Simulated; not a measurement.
Structures of equal composition on the (111) surface of fcc Pd: a layer of Ti in place of the second plane; a layer of Ti in place of the third plane. The slabs share one bottom face, and each structure is named by its start. These are constructed structures in small cells; real faces may alloy, dewet or reconstruct in larger ones, and not all known structures of the face are among them. Slabs of about 11 Å with all that they carry, Fermi-Dirac smearing of 0.1 eV. Bottom of the slabs: a bare face, its two planes held. Relaxed from the named starts with such symmetry as they have, on meshes of like density; energies extrapolated to zero smearing; no spin-orbit coupling, no U. Spin-polarised runs, if any, are marked in brackets, and their order is one that fits the cell; the others ran without spin.

All values below come from PBE (plane waves to 420 eV, PAW).

### Question
Put the candidates in order of energy per 1x1 cell, lowest first, for PBE.

### Answer
a layer of Ti in place of the second plane (0.000 eV), a layer of Ti in place of the third plane (0.145 eV)
